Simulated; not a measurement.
## A computed series for PbI2: pressure series

Consider PbI$_{2}$ in the CdI2 type structure (space group P-3m1, No. 164; a = 4.559 Å, c = 6.973 Å).

Cell and atoms are relaxed at each pressure.

Calculations: PBE-D3(BJ) (PAW, no spin-orbit coupling).

| pressure (GPa) | volume per atom (Å³/atom) |
|---|---|
| 0 | 41.836 |
| 0.9 | ? |
| 2.1 | 37.680 |
| 4.5 | 34.961 |
| 9 | 31.664 |
| 15 | 28.764 |

### Question
Fit the third-order Birch–Murnaghan form P(V) = (3B₀/2)[(V₀/V)^(7/3) − (V₀/V)^(5/3)]·[1 + (3/4)(B₀′ − 4)((V₀/V)^(2/3) − 1)] (squares taken in P) to the rows shown and predict the withheld row.

### Answer
Least squares on the printed values gives V₀ = 41.689 Å³/atom, B₀ = 17.2 GPa, B₀′ = 4.6; this predicts 39.773 Å³/atom, and the run gives 39.656 Å³/atom, 0.117 lower.

A case with no gap was solved on a k-mesh chosen for an insulator, which is coarse for it. Load acts through the strain it causes; cell and atoms are relaxed under it. No phonon test of stability was made. No other phases were tried under pressure. The final runs are not spin-polarised.
